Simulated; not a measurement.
Cell and atoms of liquid or glassy (it is in mid-quench) Si$_{30}$N$_{44}$Ti$_{3}$: The frame is taken from the quench, at a set temperature of 2392 K (mean kinetic temperature of the ramp that ends there 2782 K), run with the CHGNet potential and a short-range wall. N atoms were pushed apart under 1.9 Å during the dynamics, to hinder bonds among them. The volume is set by the preparation, not predicted. It is a model cell: composition and starting density were chosen by hand, and all elements were melted together. Levels lie close to the Fermi energy in this frame, and no moments were tried. The stretch lasted under a few ps.

```
CELL_PARAMETERS angstrom
      9.55219     0.00000     0.00000
      0.00000     9.55219     0.00000
      0.00000     0.00000     9.55219
ATOMIC_POSITIONS crystal
  Si 0.41000 0.64480 0.81665
  Si 0.14016 0.31021 0.77602
  Si 0.67794 0.23760 0.84915
  Si 0.96386 0.81826 0.98274
  Si 0.80607 0.63845 0.49819
  Si 0.15316 0.11376 0.01145
  Si 0.94921 0.45061 0.95488
  Si 0.22465 0.27769 0.24875
  Si 0.06028 0.88203 0.23576
  Si 0.02186 0.02349 0.70617
  Si 0.74996 0.99708 0.05071
  Si 0.97192 0.56267 0.22645
  Si 0.85250 0.97857 0.38546
  Si 0.94492 0.70201 0.74635
  Si 0.15445 0.81900 0.66838
  Si 0.43275 0.93725 0.63535
  Si 0.42101 0.23756 0.00941
  Si 0.62396 0.85908 0.88809
  Si 0.20261 0.04194 0.41268
  Si 0.52750 0.54938 0.36120
  Si 0.68895 0.94440 0.55800
  Si 0.48510 0.35833 0.68947
  Si 0.90733 0.23899 0.16522
  Si 0.04598 0.51666 0.55870
  Si 0.61831 0.65191 0.67711
  Si 0.24698 0.48686 0.04013
  Si 0.24473 0.61664 0.34207
  Si 0.35971 0.84235 0.36209
  Si 0.29882 0.36440 0.49257
  Si 0.41727 0.98918 0.11304
  N  0.21817 0.51126 0.50129
  N  0.95836 0.73655 0.18177
  N  0.51924 0.14388 0.15801
  N  0.34722 0.34403 0.13263
  N  0.82836 0.05882 0.62011
  N  0.68678 0.03842 0.40338
  N  0.05900 0.16136 0.84577
  N  0.32895 0.10774 0.00859
  N  0.99982 0.87113 0.78014
  N  0.46403 0.30572 0.87378
  N  0.90086 0.53380 0.40262
  N  0.66077 0.28041 0.65763
  N  0.41219 0.96792 0.47308
  N  0.80227 0.87499 0.94789
  N  0.58575 0.85353 0.70172
  N  0.46293 0.37694 0.44220
  N  0.08908 0.22698 0.14434
  N  0.57408 0.67417 0.88726
  N  0.41628 0.67226 0.34399
  N  0.60380 0.50056 0.18976
  N  0.67748 0.07192 0.88201
  N  0.16941 0.79063 0.34063
  N  0.31778 0.77418 0.75475
  N  0.27819 0.20794 0.39377
  N  0.79474 0.62478 0.69833
  N  0.07749 0.67558 0.62764
  N  0.15399 0.52495 0.20028
  N  0.00930 0.00585 0.32896
  N  0.57481 0.91257 0.08606
  N  0.86681 0.28621 0.34404
  N  0.63998 0.60567 0.49737
  N  0.79916 0.14200 0.12812
  N  0.36843 0.60842 0.00866
  N  0.09702 0.92768 0.04559
  N  0.98440 0.35471 0.61911
  N  0.47995 0.54327 0.68870
  N  0.89266 0.43284 0.13077
  N  0.96322 0.62340 0.90009
  N  0.30096 0.98220 0.24657
  N  0.12646 0.38911 0.95201
  N  0.15234 0.97705 0.57838
  N  0.81925 0.83585 0.49717
  N  0.76519 0.38911 0.92122
  N  0.29174 0.28130 0.66638
  Ti 0.82401 0.30291 0.53331
  Ti 0.63987 0.20873 0.27767
  Ti 0.55821 0.51363 0.00619
```

The numbers are results of PBE, scalar-relativistic without spin-orbit coupling (plane waves to 420 eV, PAW), not measurements. Sampling: the zone centre alone; Fermi-Dirac width 0.1 eV; no spin polarisation. One k-point is coarse where levels lie close to the Fermi energy, as here: forces can move by some tenths of an eV/Å on a denser mesh.

### Question
What static pressure (without the ions' kinetic part) does the frame have on this sampling and cutoff?

### Answer
6.76 GPa

### Question
Which atoms bear the largest forces, and how large is the r.m.s. force component?

### Answer
Si23 (17.25 eV/Å along [0.56, 0.72, 0.41]), N62 (12.42 eV/Å along [-0.67, -0.72, -0.20]), N38 (9.93 eV/Å along [-0.59, -0.76, -0.27]), N40 (9.29 eV/Å along [0.56, 0.51, -0.65]), Si9 (9.25 eV/Å along [0.24, -0.66, -0.71]), Si17 (8.76 eV/Å along [0.37, 0.19, 0.91]), Si20 (7.58 eV/Å along [0.64, -0.77, 0.07]), Si10 (6.87 eV/Å along [-0.65, 0.75, -0.11]). The r.m.s. component is 2.85 eV/Å.
